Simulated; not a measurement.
The slab is alpha-Al2O3(0001), fully hydroxylated, (sqrt3 x sqrt3)R30 cell, 3 oxygen layers, lowest OH layer fixed; cell 8.3 x 8.3 Å at 120°; about 4 Å thick over the host's atoms, 18 atoms held. Computed with PBE-D3(BJ) (plane waves to 420 eV, PAW). k mesh 1 x 1 x 1. The slab states were run without spin polarisation. No spin-orbit coupling. No Hubbard U. Slab thickness, cell and mesh are as stated and are not converged limits. Electronic energies at 0 K: ends relaxed, saddle points by climbing-image NEB or a search from the band's top, no zero-point energy. The saddle order is not shown. The ends were relaxed from one prepared geometry each.

Elementary step: H2O attacks the fragment of TaF5 (twice exchanged) and HF forms, starting from the surface left by an earlier step (the surface fragment of TaF5 exchanges a second ligand with a neighbouring O-H group), after HF has left.

Start:

```
atom     x (Å)  y (Å)   z (Å)
------  ------  -----  ------
O(1)    -1.850  2.792   6.290
O(3)    -3.869  4.221   6.335
O(6)    -1.600  5.433   6.124
O(7)    -4.040  1.461   6.254
H(54)   -1.632  5.222   7.071
H(55)   -4.749  2.079   5.941
Ta(a0)  -3.199  3.021   7.670
F(a1)   -2.196  4.378   8.557
F(a3)   -2.425  1.426   8.483
F(a4)   -5.017  2.818   8.357
O(c0)   -3.430  2.947  10.459
H(c1)   -2.936  2.115  10.563
H(c2)   -4.365  2.681  10.500
```

End:

| atom | x (Å) | y (Å) | z (Å) |
|---|---|---|---|
| O(1) | -1.848 | 2.787 | 6.303 |
| O(3) | -3.867 | 4.234 | 6.331 |
| O(6) | -1.601 | 5.438 | 6.116 |
| O(7) | -4.058 | 1.453 | 6.235 |
| H(54) | -1.504 | 5.362 | 7.077 |
| H(55) | -4.791 | 2.060 | 5.940 |
| Ta(a0) | -3.258 | 2.961 | 7.628 |
| F(a1) | -0.454 | 5.500 | 8.715 |
| F(a3) | -2.524 | 1.416 | 8.535 |
| F(a4) | -4.981 | 2.755 | 8.449 |
| O(c0) | -2.543 | 4.183 | 9.003 |
| H(c1) | -1.249 | 4.978 | 8.957 |
| H(c2) | -2.807 | 4.069 | 9.929 |

Task: Give the geometry at the top of the path.

Result: 
```
atom    x (Å)  y (Å)  z (Å)
------  -----  -----  -----
O(1)    -1.87   2.80   6.29
O(3)    -3.88   4.25   6.36
O(6)    -1.59   5.42   6.15
O(7)    -4.04   1.48   6.28
H(54)   -1.46   5.09   7.06
H(55)   -4.81   2.05   5.98
Ta(a0)  -3.29   2.99   7.65
F(a1)   -1.24   4.30   8.54
F(a3)   -2.41   1.58   8.63
F(a4)   -5.03   2.53   8.38
O(c0)   -3.37   4.32   9.23
H(c1)   -2.16   4.47   9.16
H(c2)   -3.84   4.06  10.04
```
It lies 0.58 eV over the start.

Here TaF5 is the monomer.
